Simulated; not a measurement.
Take BeTe in the zinc blende structure (space group F-43m, No. 216; a = 5.605 Å) as the base.

Modification: the cell is scaled by 1.0263 in all directions, atoms relaxed at fixed cell.

Levels (PAW, earlier PAW set): PBEsol (420 eV, no spin-orbit coupling); r2SCAN (500 eV, scalar-relativistic without spin-orbit coupling).

The geometry is relaxed with PBEsol.

- PBEsol pressure = -4.02 GPa
- PBEsol hole mass = 0.19, 0.38, 0.38 mₑ (at Γ)
- PBEsol electron mass = 1.6 mₑ along k, 0.26 mₑ across (at X)
- PBEsol lowest conduction level above the VBM at special points = X 2.02 eV; K 2.72 eV; U 2.72 eV; L 2.87 eV

With r2SCAN at the same geometry, the pressure rises by 1.34 GPa to -2.68 GPa; the hole mass (degenerate bands, along [100]) changes from 0.19, 0.38, 0.38 mₑ (at Γ) to 0.20, 0.38, 0.38 mₑ (at Γ); the electron mass becomes 2.7 mₑ along k, 0.26 mₑ across (at X) (PBEsol: 1.6 mₑ along k, 0.26 mₑ across (at X)); the lowest conduction level above the VBM at special points changes from X 2.02 eV; K 2.72 eV; U 2.72 eV; L 2.87 eV to X 2.49 eV; K 3.17 eV; U 3.17 eV; L 3.37 eV.

Single points use the geometry relaxed with PBEsol. Their cutoffs differ, which shifts pressures a little. Spin-orbit coupling, missing from the scalar runs, can matter with Te. The levels and masses belong to the bands next to the band gap. The cells carry an imposed strain or load. Masses are band curvatures over ±0.01 Å⁻¹ around the edge. Along k means along the line from Γ to the band edge. No phonon test of stability was made.
